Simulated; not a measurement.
Take TiC in the rock salt structure (space group Fm-3m, No. 225; a = 4.2934 Å; relaxed with 0.1 eV smearing) as the base. Axes: x, y, z lie along the cube axes.

All numbers come from PBEsol/PAW, no spin-orbit coupling.

Perturbation: an isotropic linear strain of +1.45 %; the atoms relax in the strained cell.

**Question.** Predict the stress tensor and what it implies for the stiffness.

**Answer.** Stress of the strained cell less that of the base (GPa, compression positive):
```
  -10.6     0.0     0.0
    0.0   -10.6     0.0
    0.0     0.0   -10.6
```

With tension positive, B = −ΔP/(ΔV/V₀) with ΔV/V₀ = 0.0441 gives secant stiffness values (nonlinear terms included at this strain): B ≈ 240 GPa.

As a check, the harmonic strain energy ½ V₀ σ:ε is 14 meV/atom; the computed energy rise is 15 meV/atom.

Each relaxation kept the symmetry of its starting cell; stability was not tested. Run without spin polarisation: TiC.
